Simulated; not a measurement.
We consider LaF₃ (P6₃/mmc, No. 194, 8 atoms in the cell; start mp-8354; a measured phase of this formula has another space group), described by r²SCAN (PAW).

Numerical settings: plane-wave cutoff 500 eV, 12×12×6 k mesh (along the axes of the cell as run), Fermi–Dirac smearing 0.05 eV, scalar-relativistic PAW data made under PBE.

Cell (relaxed at this level):

```yaml
crystal:
  lattice:
    - [4.15921, 0.00000, 0.00000]
    - [-2.07961, 3.60198, 0.00000]
    - [0.00000, 0.00000, 7.34148]
  atoms:
    - { symbol: La, position: [0.66667, 0.33333, 0.75000] }
    - { symbol: La, position: [0.33333, 0.66667, 0.25000] }
    - { symbol: F, position: [0.33333, 0.66667, 0.91998] }
    - { symbol: F, position: [0.66667, 0.33333, 0.08002] }
    - { symbol: F, position: [0.66667, 0.33333, 0.41998] }
    - { symbol: F, position: [0.33333, 0.66667, 0.58002] }
    - { symbol: F, position: [0.00000, 0.00000, 0.25000] }
    - { symbol: F, position: [0.00000, 0.00000, 0.75000] }
```

Task: Estimate the band gap that the calculation returns.

Result: 
- band gap: 6.76 eV (on the SCF k mesh)

Note: the relaxation could not lower the start's symmetry, so the cell can be a saddle point above a distorted one.

Spin–orbit coupling is not included.

The computed numbers hold no vibrational or temperature effects.

A start named mp-… is a Materials Project structure, which need not be a measured phase.
